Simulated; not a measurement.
How far PBE and PBEsol part for Si

Base system: Si (space group Ia-3, No. 206; a = 6.659 Å).

(Cell as relaxed with PBE.)

Levels (PAW): PBE (420 eV, no spin-orbit coupling); PBEsol (420 eV, scalar-relativistic without spin-orbit coupling).

Each level relaxes its own structure.

```tsv
quantity	PBE	PBEsol
volume per atom	18.45 Å³	?
lattice parameter a	6.659 Å	?
band gap	zero	?
```

Q: Given the PBE results, estimate those of PBEsol.

A: 
- volume per atom, PBEsol: 17.98 Å³
- lattice parameter a, PBEsol: 6.602 Å
- band gap, PBEsol: zero

PBE's volume per atom lies 0.47 Å³ above PBEsol's (2.6 %); PBE's lattice parameter a lies 0.057 Å above PBEsol's (0.9 %); the two agree on the band gap. Neither level is exact; PBEsol is the comparison here, not a measurement.

Stability against distortions was not tested. This is not the structure that Si has at room temperature and ambient pressure. The zero or small gap of Si can change with the level of theory.
